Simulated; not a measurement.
Take Mg₂Ge in the anti-fluorite structure (space group Fm-3m, No. 225) as the base.

```xyz
3
Lattice="0.0000 3.2106 3.2106 3.2106 0.0000 3.2106 3.2106 3.2106 0.0000" Properties=species:S:1:pos:R:3 pbc="T T T"
Ge     0.0000     0.0000     0.0000
Mg     1.6053     1.6053     1.6053
Mg     4.8159     4.8159     4.8159
```

Cartesian axes are those of the cell as printed.

Level of theory: plane-wave PAW DFT at the PBE level (unnamed code 420 eV), spin-orbit coupling left out, earlier PAW set.

Strains are applied to the cell and any free atomic positions relax; under biaxial strain the out-of-plane vector relaxes too.

One change was made to it. Results:

```json
[
 {"quantity": "band gap", "base": "0.17 eV", "after": "zero"},
 {"quantity": "shortest interatomic distance", "base": "2.780 Å", "after": "2.736 Å"},
 {"quantity": "pressure (mean of the normal stresses, compression positive)", "base": "0.0 GPa", "after": "1.5 GPa"}
]
```

**Question.** Name the change that was made.
A. tensor shear ε_yz = +3.92 %
B. biaxial strain −1.75 %, plane normal [110], relaxed out of plane
C. isotropic strain −0.13 %

**Answer.** B, biaxial strain −1.75 %, plane normal [110], relaxed out of plane. For comparison, the pressure in the other runs: isotropic strain −0.13 % gives 0.20 GPa; tensor shear ε_yz = +3.92 % gives 0.3 GPa.

The mesh was chosen for an insulator and is coarse for the gapless case. Stability against distortions was not tested. All final runs are without spin polarisation. A zero or small gap of Mg2Ge can be the functional's error rather than a property of the material.
